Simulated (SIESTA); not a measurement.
**Worked example: self-consistent single point of a (111) slab of Ge (cut from a parent of space group no. 227; 4 atoms in the cell) in SIESTA**

Method: GGA PBE, numerical atomic orbitals DZP, PseudoDojo PBE standard norm-conserving potentials (rewritten from UPF to PSML) (SIESTA 5.4.2).

The input file:

```
# files in the folder: Ge.psml (PseudoDojo PBE standard)
SystemName  Ge
SystemLabel Ge

NumberOfAtoms                4
NumberOfSpecies              1
%block ChemicalSpeciesLabel
  1 32 Ge
%endblock ChemicalSpeciesLabel
LatticeConstant              4.020814 Ang
%block LatticeVectors
     1.000000000    0.000000000    0.000000000
     0.500000000    0.866025387    0.000000000
     0.000000000    0.000000000    4.910749913
%endblock LatticeVectors
AtomicCoordinatesFormat      Ang
%block AtomicCoordinatesAndAtomicSpecies
     1.507805250    0.870531750    6.999993577  1
     1.507805250    0.870531750    9.462300495  1
     3.518210240    2.031239589   10.283010231  1
     3.518210240    2.031239589   12.745218423  1
%endblock AtomicCoordinatesAndAtomicSpecies

XC.functional                GGA
XC.authors                   PBE
PAO.BasisSize                DZP
PAO.EnergyShift              0.01 Ry
MeshCutoff                   300 Ry
%block kgrid.MonkhorstPack
    7   0   0  0.0
    0   7   0  0.0
    0   0   1  0.0
%endblock kgrid.MonkhorstPack
OccupationFunction           FD
ElectronicTemperature        116.05 K

MaxSCFIterations             150
SCF.Mixer.Method             Pulay
SCF.Mixer.Weight             0.2
SCF.Mixer.History            8
SCF.DM.Tolerance             1.0E-05
Diag.ParallelOverK           true
WriteForces                  true
Charge.Mulliken              end
```

The program printed (abridged):

```
reinit: Reading from file input.fdf

reinit: System Name: Ge
reinit: System Label: Ge

coor:   Atomic-coordinates input format  =     Cartesian coordinates
coor:                                          (in Angstroms)

siesta: Atomic coordinates (Bohr) and species
siesta:      2.84934   1.64507  13.22807  1        1
siesta:      2.84934   1.64507  17.88116  1        2
siesta:      6.64845   3.83849  19.43207  1        3
siesta:      6.64845   3.83849  24.08497  1        4

siesta: System type = slab

initatomlists: Number of atoms, orbitals, and projectors:      4    72    72

siesta: ******************** Simulation parameters ****************************
redata: Spin configuration                          = none
redata: Time-Reversal Symmetry                      = T
redata: Number of Atomic Species                    =        1
redata: Mesh Cutoff                                 =   300.0000 Ry
redata: Net charge of the system                    =     0.0000 |e|
redata: Min. number of SCF Iter                     =        0
redata: Max. number of SCF Iter                     =      150
redata: SCF convergence failure will abort job
redata: SCF mix quantity                            = Hamiltonian
redata: Mix DM or H after convergence               =   F
redata: Recompute H after scf cycle                 =   F
redata: Mix DM in first SCF step                    =   T
redata: No kicks to SCF
redata: DM Mixing Weight for Kicks                  =     0.5000
redata: Require Harris convergence for SCF          =   F
redata: Harris energy tolerance for SCF             =     0.000100 eV
redata: Require DM convergence for SCF              =   T
redata: DM tolerance for SCF                        =     0.000010
redata: Require EDM convergence for SCF             =   F
redata: EDM tolerance for SCF                       =     0.001000 eV
redata: Require H convergence for SCF               =   T
   [... lines left out ...]
diag: Parallel distribution                         =     1 x     1
diag: Used triangular part                          = Lower
diag: Absolute tolerance                            =  0.100E-15
diag: Orthogonalization factor                      =  0.100E-05
diag: Memory factor                                 =  1.0000

superc: Internal auxiliary supercell:     5 x     5 x     1  =      25
superc: Number of atoms, orbitals, and projectors:    100   1800   1800

                        Single-point calculation

superc: Internal auxiliary supercell:     5 x     5 x     1  =      25
superc: Number of atoms, orbitals, and projectors:    100   1800   1800

outcell: Unit cell vectors (Ang):
        4.020814    0.000000    0.000000
        2.010407    3.482127    0.000000
        0.000000    0.000000   19.745212

outcell: Cell vector modules (Ang)   :    4.020814    4.020814   19.745212
outcell: Cell angles (23,13,12) (deg):     90.0000     90.0000     60.0000
outcell: Cell volume (Ang**3)        :    276.4524
new_DM -- step:     1
Initializing Density Matrix...

Attempting to read DM from file... Failed...
DM filled with atomic data:

InitMesh: MESH = 40 x 40 x 216 = 345600
InitMesh: Mesh cutoff (required, used) =   300.000   330.739 Ry

stepf: Fermi-Dirac step function
        iscf     Eharris(eV)        E_KS(eV)     FreeEng(eV)     dDmax    Ef(eV) dHmax(eV)
   scf:    1    -9718.113227    -9713.784641    -9713.786060  0.716128 -3.733511  3.174609
   scf:    2    -9713.980121    -9713.891616    -9713.893029  0.026988 -3.908268  2.245012
   scf:    3    -9713.999461    -9713.949193    -9713.950602  0.030334 -4.114924  1.227204
   scf:    4    -9713.985130    -9713.970327    -9713.971734  0.037918 -4.328592  0.246744
   scf:    5    -9713.966807    -9713.969906    -9713.971314  0.011386 -4.329569  0.274216
   scf:    6    -9713.972308    -9713.972082    -9713.973489  0.006470 -4.328422  0.037860
   scf:    7    -9713.971331    -9713.971857    -9713.973264  0.002913 -4.301542  0.111838
   scf:    8    -9713.972192    -9713.972124    -9713.973531  0.002107 -4.315202  0.003478
   scf:    9    -9713.972112    -9713.972120    -9713.973527  0.000220 -4.315045  0.013410
   scf:   10    -9713.972126    -9713.972125    -9713.973532  0.000129 -4.315223  0.001189
   scf:   11    -9713.972125    -9713.972125    -9713.973532  0.000018 -4.315310  0.000232
   scf:   12    -9713.972125    -9713.972125    -9713.973532  0.000004 -4.315342  0.000011
SCF Convergence by DM+H criterion
max |DM_out - DM_in|         :     0.0000041755
max |H_out - H_in|      (eV) :     0.0000107242
SCF cycle converged after 12 iterations

Using DM_out to compute the final energy and forces

siesta: E_KS(eV) =            -9713.9721

siesta: E_KS - E_eggbox =     -9713.9721

siesta: Atomic forces (eV/Ang):
     1   -0.000021   -0.000012   -0.533652
     2    0.000505    0.000292   -0.107415
     3   -0.000503   -0.000290    0.108374
     4    0.000023    0.000013    0.534130
   Tot    0.000004    0.000003    0.001437
   Max    0.534130
   Res    0.222367    sqrt( Sum f_i^2 / 3N )
   Max    0.534130    constrained

Stress tensor Voigt[x,y,z,yz,xz,xy] (kbar):       20.69       20.90      -18.62        0.00        0.00       -0.18
(Free)E + p*V (eV/cell)    -9715.2942
Target enthalpy (eV/cell)    -9713.9735

siesta: Program's energy decomposition (eV):
siesta: Ebs     =     -1281.930993
siesta: Eions   =      9724.252635
siesta: Ena     =       193.718687
siesta: Ekin    =      7316.002459
siesta: Enl     =     -5144.849926
siesta: Eso     =         0.000000
siesta: Edftu   =         0.000000
siesta: DEna    =        16.716308
siesta: DUscf   =         0.631245
siesta: DUext   =         0.000000
siesta: Ex      =     -2248.277602
siesta: Ec      =      -123.660660
siesta: Exc     =     -2371.938261
siesta: Eharris =     -9713.972125
siesta: Etot    =     -9713.972125
siesta: FreeEng =     -9713.973532

siesta: Atomic forces (eV/Ang):
siesta:      1   -0.000021   -0.000012   -0.533652
siesta:      2    0.000505    0.000292   -0.107415
siesta:      3   -0.000503   -0.000290    0.108374
siesta:      4    0.000023    0.000013    0.534130
siesta: ----------------------------------------
siesta:    Tot    0.000004    0.000003    0.001437

siesta: Stress tensor (static) (eV/Ang**3):
siesta:     0.012911   -0.000115    0.000001
siesta:    -0.000115    0.013044    0.000001
siesta:     0.000001    0.000001   -0.011623

siesta: Cell volume =        276.452417 Ang**3

siesta: Pressure (static):
siesta:                Solid            Molecule  Units
   [... lines left out ...]
siesta:          -7.65389636        -13.74801355  kBar
   [... lines left out ...]

mulliken: Atomic and Orbital Populations:

Species: Ge
Atom  Qatom  Qorb
               4s      4s      4py     4pz     4px     4py     4pz     4px
               3dxy    3dyz    3dz2    3dxz    3dx2-y2 4dxy    4dyz    4dz2
               4dxz    4dx2-y2
   1 13.929   1.613   0.144   0.555   0.770   0.555   0.031   0.120   0.031
              2.003   1.999   2.001   1.999   2.003   0.024   0.017   0.026

              0.017   0.024
   2 14.071   1.426   0.106   0.425   0.307   0.425   0.320   0.448   0.321
              2.005   2.006   2.004   2.006   2.005   0.044   0.049   0.080

              0.049   0.044
   3 14.071   1.426   0.106   0.425   0.307   0.425   0.321   0.448   0.321
              2.005   2.006   2.004   2.006   2.005   0.044   0.049   0.080

              0.049   0.044
   4 13.929   1.613   0.144   0.554   0.770   0.555   0.031   0.120   0.031
              2.003   1.999   2.001   1.999   2.003   0.024   0.017   0.026

              0.017   0.024

mulliken: Qtot =       56.000

Mulliken Atomic Populations:
Atom #   charge [q] valence [e]  Species
     1     0.070865   13.929135  Ge
     2    -0.070857   14.070857  Ge
     3    -0.070872   14.070872  Ge
     4     0.070864   13.929136  Ge
 Total    -0.000000

siesta: Electric dipole (a.u.)  =    0.000000   -0.000000   -0.000027
siesta: Electric dipole (Debye) =    0.000000   -0.000000   -0.000069
```

The run converged in 12 iterations.

The starting cell has typed, rounded lattice constants, without a prior relaxation at this level. The slab is cut from that crystal, and its faces are unrelaxed. Its lattice was rescaled by up to half a per cent. Spin polarisation is off, though cut faces can carry moments; the slab shows no gap. Values carry the incompleteness of an atom-centred basis.

Cost on one core of a shared machine: roughly 30 s.
